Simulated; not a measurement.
Consider PbSe in the rock salt structure (space group Fm-3m, No. 225; a = 6.102 Å).

One thing is altered: full substitution Pb → Ir, then cell and atoms are relaxed.

Levels (PAW, earlier PAW set): PBEsol (420 eV, no spin-orbit coupling); r2SCAN (500 eV, no spin-orbit coupling).

The geometry is relaxed with PBEsol.

```
Item              Result
---------------  -------
PBEsol pressure  0.0 GPa
```

With r2SCAN at the same geometry, the pressure goes from zero to 3.9 GPa.

Single points use the geometry relaxed with PBEsol. Their cutoffs differ, which shifts pressures a little. No phonon test of stability was made. As relaxed here, IrSe is a hypothetical phase, not in the database extracts checked. The final runs are not spin-polarised. An odd electron count without spin: IrSe. IrSe is a metal at both levels, and magnetic order was not tried.
